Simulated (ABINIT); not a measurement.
## Worked example: self-consistent single point of LaAlH6 (R-3m, 8 atoms in the cell) in ABINIT

Method: PBEsol, norm-conserving pseudopotentials (PseudoDojo nc-sr-04 PBEsol standard) (plane waves; ABINIT 10.0.3).

Input as run:

```
# LaAlH6, PseudoDojo nc-sr-04 PBEsol standard
pp_dirpath "./"
pseudos "La.upf, Al.upf, H.upf"
acell 3*1.0 Angstrom
rprim
         3.2742898156    1.8904121065    2.1076160000
        -3.2742898156    1.8904121065    2.1076160000
         0.0000000000   -3.7808242129    2.1076160000
natom 8
ntypat 3
znucl 57 13 1
typat 1 2 3 3 3 3 3 3
xcart
        -0.0000000000   -0.0000000000    5.9742255238
         0.0000000000    0.0000000000    0.0000000000
         4.0102496320    2.3153187046    6.0682598336
        -4.0102496320   -2.3153187046    5.8801912141
        -4.0102496320    2.3153187046    6.0682598336
         4.0102496320   -2.3153187046    5.8801912141
         0.0000000000   -4.6306374091    6.0682598336
        -0.0000000000    4.6306374091    5.8801912141
ecut 55
ixc -116133
occopt 1
nband 14
kptopt 1
ngkpt 6 6 6
nshiftk 1
shiftk 0 0 0
nstep 80
tolvrs 1.0e-10
diemac 9
prtwf 0
prtden 0
enunit 1
```

Log, with long lists cut:

```
 Symmetries : space group R-3 m (#166); Bravais hR (rhombohedral)

 -outvars: echo values of preprocessed input variables --------
            acell      1.8897261329E+00  1.8897261329E+00  1.8897261329E+00 Bohr
           diemac      9.00000000E+00
             ecut      5.50000000E+01 Hartree
           enunit           1
              ixc     -116133
         kptrlatt        6    0    0      0    6    0      0    0    6
          kptrlen      4.90790789E+01
            natom           8
            nband          14
            ngfft          60      60      60
             nkpt          32
            nstep          80
             nsym          12
           ntypat           3
            rprim      3.2742898156E+00  1.8904121065E+00  2.1076160000E+00
                      -3.2742898156E+00  1.8904121065E+00  2.1076160000E+00
                       0.0000000000E+00 -3.7808242129E+00  2.1076160000E+00
          spgroup         166
           tolvrs      1.00000000E-10
            typat      1  2  3  3  3  3  3  3
             xred      4.9999999781E-01  4.9999999781E-01  4.9999999782E-01
                      -2.1914582834E-09 -2.1914582834E-09 -2.1782336860E-09
                       9.3994999588E-01  2.9182999872E-01  2.9182999873E-01
                       6.0049999733E-02  7.0816999690E-01  7.0816999691E-01
                       2.9182999872E-01  9.3994999588E-01  2.9182999873E-01
                       7.0816999690E-01  6.0049999733E-02  7.0816999691E-01
                       2.9182999872E-01  2.9182999872E-01  9.3994999590E-01
                       7.0816999690E-01  7.0816999690E-01  6.0049999746E-02
            znucl       57.00000   13.00000    1.00000

== DATASET  1 ==================================================================

 Real(R)+Recip(G) space primitive vectors, cartesian coordinates (Bohr,Bohr^-1):
 R(1)=  6.1875110  3.5723612  3.9828170  G(1)=  0.0808079  0.0466545  0.0836929
 R(2)= -6.1875110  3.5723612  3.9828170  G(2)= -0.0808079  0.0466545  0.0836929
 R(3)=  0.0000000 -7.1447223  3.9828170  G(3)=  0.0000000 -0.0933090  0.0836929
 Unit cell volume ucvol=  5.2821770E+02 bohr^3
 Angles (23,13,12)=  9.83015920E+01  9.83015920E+01  9.83015920E+01 degrees

 getcut: wavevector=  0.0000  0.0000  0.0000  ngfft=  60  60  60
         ecut(hartree)=     55.000   => boxcut(ratio)=   2.19748

12 -116133 3 -1 1812                          pspcod,pspxc,lmax,lloc,mmax
     nproj     2     2     2     2

12 -116133 2 -1 1876                          pspcod,pspxc,lmax,lloc,mmax
     nproj     2     2     2     0

12 -116133 1 -1 1180                          pspcod,pspxc,lmax,lloc,mmax
     nproj     2     1     0     0

   6.38160604E+02                                ecore*ucvol(ha*bohr**3)

_setup2: Arith. and geom. avg. npw (full set) are   10290.199   10290.195

--- !BeginCycle
solver: {iscf: 7, nstep: 80, nline: 4, wfoptalg: 0, }
tolerances: {tolvrs: 1.00E-10, }
...

     iter   Etot(hartree)      deltaE(h)  residm     vres2
 ETOT  1  -40.900897841482    -4.090E+01 5.576E-02 3.924E+02
 ETOT  2  -40.980453867562    -7.956E-02 3.369E-02 2.388E+01
 ETOT  3  -40.983874705663    -3.421E-03 3.042E-02 3.381E+00
 ETOT  4  -40.984799858112    -9.252E-04 2.247E-02 2.447E-01
 ETOT  5  -40.985101781889    -3.019E-04 1.679E-02 1.161E+00
 ETOT  6  -40.985304018483    -2.022E-04 1.814E-02 3.447E-01
   [... 32 lines left out ...]
 ETOT 39  -40.985410138542     2.984E-13 3.650E-04 9.328E-10
 ETOT 40  -40.985410138543    -4.050E-13 2.065E-04 1.344E-09
 ETOT 41  -40.985410138542     4.121E-13 2.042E-04 1.545E-09
 ETOT 42  -40.985410138543    -2.913E-13 1.254E-04 2.328E-09
 ETOT 43  -40.985410138542     4.192E-13 1.259E-04 8.811E-11

 At SCF step   43       vres2   =  8.81E-11 < tolvrs=  1.00E-10 =>converged.

 Cartesian components of stress tensor (hartree/bohr^3)
  sigma(1 1)=  7.74582675E-05  sigma(3 2)= -3.73985782E-14
  sigma(2 2)=  7.74582674E-05  sigma(3 1)=  0.00000000E+00
  sigma(3 3)=  8.70647167E-05  sigma(2 1)=  0.00000000E+00

 ----iterations are completed or convergence reached----

 reduced coordinates (array xred) for    8 atoms
       0.499999997809      0.499999997809      0.499999997822
      -0.000000002191     -0.000000002191     -0.000000002178
       0.939949995884      0.291829998720      0.291829998733
       0.060049999733      0.708169996897      0.708169996911
       0.291829998720      0.939949995884      0.291829998733
       0.708169996897      0.060049999733      0.708169996911
       0.291829998720      0.291829998720      0.939949995898
       0.708169996897      0.708169996897      0.060049999746
 cartesian forces (eV/Angstrom) at end:
    1     -0.00000000000000    -0.00000000000000    -0.00000000000000
    2     -0.00000000000000    -0.00000000000000    -0.00000000000000
    3     -0.11957037590112    -0.06903398871270     0.13980267932360
    4      0.11957037590112     0.06903398871270    -0.13980267932360
    5      0.11957037590112    -0.06903398871270     0.13980267932360
    6     -0.11957037590112     0.06903398871270    -0.13980267932360
    7      0.00000000000000     0.13806797742539     0.13980267932032
    8      0.00000000000000    -0.13806797742539    -0.13980267932032
 frms,max,avg= 9.8244027E-02 1.3980268E-01   0.000E+00  0.000E+00  0.000E+00 e/A
 length scales=  1.889726132886  1.889726132886  1.889726132886 bohr
              =  1.000000000000  1.000000000000  1.000000000000 angstroms
 Fermi (or HOMO) energy (eV) =   3.62371   Average Vxc (eV)=  -9.65182
 Eigenvalues (   eV  ) for nkpt=  32  k points:
 kpt#   1, nband= 14, wtk=  0.00463, kpt=  0.0000  0.0000  0.0000 (reduced coord)
 -27.55469  -11.37976  -11.13856  -11.13856   -4.11573    1.39454    1.39454    1.86949
   1.86949    1.94675    5.90667    7.13974    7.37932    7.38297
 prteigrs : prtvol=0 or 1, do not print more k-points.

--- !EnergyTerms
comment             : Components of total free energy in Hartree
kinetic             :  1.28403084726999E+01
hartree             :  5.09769876893474E+00
xc                  : -1.15131906230546E+01
Ewald energy        : -3.13974694727994E+01
psp_core            :  1.20813937441423E+00
local_psp           : -2.07074427204787E+01
non_local_psp       :  3.48654606174166E+00
total_energy        : -4.09854101385422E+01
total_energy_eV     : -1.11526972793941E+03
band_energy         : -4.21930346489467E+00
...

-Cartesian components of stress tensor (GPa)         [Pressure= -2.3731E+00 GPa]
- sigma(1 1)=  2.27890052E+00  sigma(3 2)= -1.10030397E-09
- sigma(2 2)=  2.27890052E+00  sigma(3 1)=  0.00000000E+00
- sigma(3 3)=  2.56153197E+00  sigma(2 1)=  0.00000000E+00

 Calculation completed.
```

The run converged in 43 iterations.

The starting cell comes from a database of computed structures (which also holds hypothetical and non-ambient phases and stackings), without a prior relaxation at this level. Its lattice was rescaled by a random factor within 2.5 % of one.

Cost on one core of a shared machine: roughly 20 min.
